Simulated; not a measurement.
# (CdTe)18/(HgSe)2 zinc blende (110) superlattice on HgSe

A (110) superlattice of 18 layers of CdTe and 2 of HgSe (both in the zinc blende type), in-plane lattice that of HgSe; the cell holds Cd18Te18Hg2Se2.

Method: PBE (plane waves to 420 eV, PAW). No spin–orbit coupling; with elements this heavy it can move edges by tenths of an eV. Its k-point mesh 7×5×1, Fermi–Dirac width 0.01 eV.

The period comes out as 48.78 Å, the in-plane lattice vector is 4.428 Å and the PBE gap of the superlattice over the mesh and listed points off it is 0.15 eV.

```
CELL_PARAMETERS angstrom
      4.42790     0.00000     0.00000
      0.00000     6.25722     0.00000
      0.00000     0.00000    48.78150
ATOMIC_POSITIONS crystal
  Cd 0.00000 0.98399 0.99817
  Te 0.50000 0.25984 0.99931
  Cd 0.50000 0.48600 0.04974
  Te 0.00000 0.76138 0.04921
  Cd 0.00000 0.98593 0.09982
  Te 0.50000 0.26044 0.10018
  Cd 0.50000 0.48670 0.15067
  Te 0.00000 0.76102 0.15050
  Cd 0.00000 0.98640 0.20107
  Te 0.50000 0.26076 0.20117
  Cd 0.50000 0.48664 0.25171
  Te 0.00000 0.76096 0.25166
  Cd 0.00000 0.98659 0.30221
  Te 0.50000 0.26093 0.30225
  Cd 0.50000 0.48669 0.35279
  Te 0.00000 0.76102 0.35278
  Cd 0.00000 0.98670 0.40333
  Te 0.50000 0.26104 0.40334
  Cd 0.50000 0.48670 0.45389
  Te 0.00000 0.76104 0.45388
  Cd 0.00000 0.98669 0.50443
  Te 0.50000 0.26102 0.50445
  Cd 0.50000 0.48659 0.55501
  Te 0.00000 0.76093 0.55498
  Cd 0.00000 0.98664 0.60552
  Te 0.50000 0.26096 0.60557
  Cd 0.50000 0.48640 0.65616
  Te 0.00000 0.76076 0.65605
  Cd 0.00000 0.98670 0.70655
  Te 0.50000 0.26102 0.70673
  Cd 0.50000 0.48593 0.75741
  Te 0.00000 0.76044 0.75704
  Cd 0.00000 0.98600 0.80749
  Te 0.50000 0.26138 0.80802
  Cd 0.50000 0.48399 0.85906
  Te 0.00000 0.75984 0.85792
  Hg 0.00000 0.01459 0.90632
  Se 0.50000 0.26237 0.90582
  Hg 0.50000 0.51459 0.95090
  Se 0.00000 0.76237 0.95140
```
